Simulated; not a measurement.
# Response to strain in CaO

The parent structure is CaO in the rock salt structure (space group Fm-3m, No. 225; a = 4.7671 Å).

Strains are applied to the cell and any free atomic positions relax.

The values are results of PBEsol, PAW, 420 eV (without spin-orbit coupling), not measurements.

Candidates:
(a) isotropic strain +2.50 %
(b) isotropic strain +3.00 %
(c) isotropic strain −0.50 %
(d) isotropic strain −1.00 %

Notes on the quantities. energy relative to the base: free energy F.

**Question.** Order them by energy relative to the base, lowest first.

**Answer.** (c) isotropic strain −0.50 % (+1.1 meV/atom), (d) isotropic strain −1.00 % (+4.5 meV/atom), (a) isotropic strain +2.50 % (+25 meV/atom), (b) isotropic strain +3.00 % (+36 meV/atom)

Whether these cells are dynamically stable was not tested.
